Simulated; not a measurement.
The parent structure is Pb in the fcc (Cu type) structure (space group Fm-3m, No. 225; a = 5.034 Å).

(Cell as relaxed with PBE.)

Levels (PAW, earlier PAW set): PBE (420 eV, no SOC); r2SCAN (500 eV, no SOC).

Each level relaxes its own structure.

| base | PBE | r2SCAN |
|---|---|---|
| volume per atom | 31.89 Å³ | 31.09 Å³ |
| lattice parameter a | 5.034 Å | 4.991 Å |
| band gap | zero | zero |

One thing is altered: a negative pressure, −2 GPa.

| quantity | PBE | r2SCAN |
|---|---|---|
| volume per atom | 33.79 Å³ | ? |
| band gap | zero | ? |

Given the PBE results, estimate those of r2SCAN.


- volume per atom, r2SCAN: 32.66 Å³
- band gap, r2SCAN: zero

PBE's volume per atom lies 1.13 Å³ above r2SCAN's (3.5 %); the two agree on the band gap. Neither level is exact; r2SCAN is the comparison here, not a measurement.

Load acts through the strain it causes; cell and atoms are relaxed under it. Whether these cells are dynamically stable was not tested.
